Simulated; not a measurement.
Given:

End structure of a constructed model of the (111) surface of fcc Cu, a layer of V in place of the second plane (bottom of the slab: a bare face, its two planes held):

```yaml
crystal:
  lattice:
    - [2.56680, 0.00000, 0.00000]
    - [-1.28340, 2.22291, 0.00000]
    - [0.00000, 0.00000, 27.00000]
  atoms:
    - { symbol: Cu, position: [0.33333, 0.66667, 0.30128] }
    - { symbol: Cu, position: [0.66667, 0.33333, 0.37890] }
    - { symbol: Cu, position: [0.00000, 0.00000, 0.45650] }
    - { symbol: Cu, position: [0.33333, 0.66667, 0.53475] }
    - { symbol: V, position: [0.66667, 0.33333, 0.61675] }
    - { symbol: Cu, position: [0.00000, 0.00000, 0.69761] }
```

Slab: 6 atoms, 10.7 Å thick at the start with caps and adatoms (thin: gaps and levels are the slab's own); k 17x17x1, smearing 0.1 eV, dipole-corrected; 2 atoms held, the rest relaxed; held to the start's symmetry, so lower structures may exist; spin-polarised, no spin-orbit, no U. The starting moment vanished. In PBE it lies 0.10 eV a 1x1 cell over the lowest computed structure of the same composition (a layer of V in place of the third plane).

Question: Predict the work function of the top face from PBE.

Answer: 4.55 eV
